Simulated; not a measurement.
Input for Cu-slab alone, frozen as in the stack:

Input:
```yaml
crystal:
  lattice:
    - [6.484648002, 0.0, 0.0]
    - [-3.242324001, 5.615869904, 0.0]
    - [0.0, 0.0, 34.287]
  atoms:
    - { symbol: Cu, position: [0.0, 0.0, 0.562266759] }
    - { symbol: Cu, position: [0.144863052, 0.427440557, 0.558017214] }
    - { symbol: Cu, position: [0.282577505, 0.855136948, 0.558017214] }
    - { symbol: Cu, position: [0.424696949, 0.286214088, 0.552657643] }
    - { symbol: Cu, position: [0.572559443, 0.717422495, 0.558017214] }
    - { symbol: Cu, position: [0.713785912, 0.138482861, 0.552657643] }
    - { symbol: Cu, position: [0.861517139, 0.575303051, 0.552657643] }
    - { symbol: Cu, position: [0.194404553, 0.240614856, 0.619109534] }
    - { symbol: Cu, position: [0.333333333, 0.666666667, 0.618249677] }
    - { symbol: Cu, position: [0.475889198, 0.097932206, 0.615714032] }
    - { symbol: Cu, position: [0.622043008, 0.524110802, 0.615714032] }
    - { symbol: Cu, position: [0.759385144, 0.953789698, 0.619109534] }
    - { symbol: Cu, position: [0.902067794, 0.377956992, 0.615714032] }
    - { symbol: Cu, position: [0.046210302, 0.805595447, 0.619109534] }
    - { symbol: Cu, position: [0.2380952, 0.047619, 0.678881237] }
    - { symbol: Cu, position: [0.3809524, 0.4761905, 0.678755829] }
    - { symbol: Cu, position: [0.5238095, 0.9047619, 0.678755829] }
    - { symbol: Cu, position: [0.666666667, 0.333333333, 0.67757904] }
    - { symbol: Cu, position: [0.8095238, 0.7619048, 0.678881237] }
    - { symbol: Cu, position: [0.952381, 0.1904762, 0.678881237] }
    - { symbol: Cu, position: [0.0952381, 0.6190476, 0.678755829] }
    - { symbol: Cu, position: [0.0, 0.0, 0.740410601] }
    - { symbol: Cu, position: [0.1428571, 0.4285714, 0.740451047] }
    - { symbol: Cu, position: [0.2857143, 0.8571429, 0.740451047] }
    - { symbol: Cu, position: [0.4285714, 0.2857143, 0.740214038] }
    - { symbol: Cu, position: [0.5714286, 0.7142857, 0.740451047] }
    - { symbol: Cu, position: [0.7142857, 0.1428571, 0.740214038] }
    - { symbol: Cu, position: [0.8571429, 0.5714286, 0.740214038] }
  symmetry: { detect: true }
basis:
  ecutwfc: 420
  ecutrho_ratio: 4
  xc_grid: 2
kpoints:
  mp_grid: { grid: [6, 6, 1] }
hamiltonian:
  xc: pbe
  dispersion: d3bj
  pseudopotentials: { kind: paw }
scf:
  n_extra_bands: 64
  occupations: { method: fermi_dirac, width: 0.05 }
output:
  forces: true
  eigenvalues: true
efield:
  axis: 3
  dipole_correction: true
```

These are PBE+D3(BJ) (plane waves to 420 eV, PAW) values and carry that method's errors. Scalar-relativistic, without spin–orbit coupling. Its k-point mesh 6×6×1, Fermi–Dirac width 0.05 eV. A dipole correction is on.

**Question.** Write the closing report of this run, without the band table and long remarks, to eight decimals at most.

**Answer.** 
```
SCF converged after 11 iterations
an eigenvalue changed by more than its tolerance at an iteration that met the thresholds in force, so the SCF went on 1 time …
Free energy (F): -185510.439135 eV
Harris-Foulkes:  -185510.439135 eV  (|F-HF|=6.49e-8)
Internal energy: -185510.375161 eV  (E = F + TS)
E sigma→0 (E₀):  -185510.407148 eV
Entropy (-TS):   -0.063974 eV (-2.285 meV/atom)
Fermi energy:    0.819213 eV
Dipole field:    D = -0.000572 V/Å  (p = -0.003945 e·Å, saw-weighted, corrected)
Work function:   Φ+ = 4.9738 eV   Φ− = 4.9542 eV
Levels:          The Fermi level and band energies are counted from a zero that moves with the ramp; work functions are not
--- Per-component energies (eV) ---
  E_band       = -18579.834159
  E_kinetic    = 8417.454077
  E_local      = -2435275.336665  (includes V_loc(G=0)·N_el)
  E_nonlocal   = 10915.515389
  E_hartree    = 1206623.916719
  E_xc         = -2511.322135
  E_vxc        = -3240.691404  (∫ρ·V_xc dr)
  E_paw        = -46557.361688  (= ΣΔE_a)
  E_vpaw       = -12644.663249  (= ΣTr[D̂ρ^β])
  E_aug_tail   = 0.008287  (compensation charges beyond the density's cutoff)
  E_efield     = 0.000001  (sawtooth field / dipole correction)
  E_vefield    = 0.017277  (∫n·V_field dr)
  E_ewald      = 1072889.781759
  E_disp       = -13.030904  (pairwise vdW)
  E_smearing   = -0.063974  (= −TS)
  E_closure    = 0.000000  (closes the sum)
  Σ components = -185510.439135   (vs F -185510.439135, Δ=0.00e0)
--- Forces (eV/Å), atoms counted from 1 ---
  atom   1  Cu    0.00000000     0.00000000    -0.81056755
  atom   2  Cu    -0.11442955     0.04044845    -0.33037622
  atom   3  Cu     0.09224416     0.07887467    -0.33037622
  atom   4  Cu     0.31205144    -0.01600382     0.22928184
  atom   5  Cu     0.02218539    -0.11932312    -0.33037622
  atom   6  Cu    -0.14216600     0.27824638     0.22928184
  atom   7  Cu    -0.16988544    -0.26224256     0.22928184
  atom   8  Cu    -0.00329099     0.02486923     0.02587824
  atom   9  Cu     0.00000000    0.00000000     0.15165843
  atom  10  Cu     0.04853283    -0.06152292     0.21506024
  atom  11  Cu    -0.07754683    -0.01126921     0.21506024
  atom  12  Cu    -0.01989189    -0.01528470     0.02587824
  atom  13  Cu     0.02901400     0.07279213     0.21506024
  atom  14  Cu     0.02318288    -0.00958453     0.02587824
  atom  15  Cu     0.10015633     0.00043213     0.01934923
  atom  16  Cu     0.10217817     0.06939857     0.03165276
  atom  17  Cu    -0.11119001     0.05378961     0.03165276
  atom  18  Cu    0.00000000     0.00000000    -0.03593642
  atom  19  Cu    -0.04970393    -0.08695399     0.01934923
  atom  20  Cu    -0.05045240     0.08652186     0.01934923
  atom  21  Cu     0.00901184    -0.12318818     0.03165276
  atom  22  Cu    0.00000000     0.00000000     0.04779201
  atom  23  Cu     0.00358340     0.00474266     0.02498778
  atom  24  Cu     0.00231557    -0.00547464     0.02498778
  atom  25  Cu     0.03201242     0.00832382    -0.00016389
  atom  26  Cu    -0.00589896     0.00073198     0.02498778
  atom  27  Cu    -0.02321486     0.02356166    -0.00016389
  atom  28  Cu    -0.00879757    -0.03188548    -0.00016389
  max |Σ_I F_I| component: 4.36e-5 eV/Å
```

Cost: around 6 core-minutes (rough).
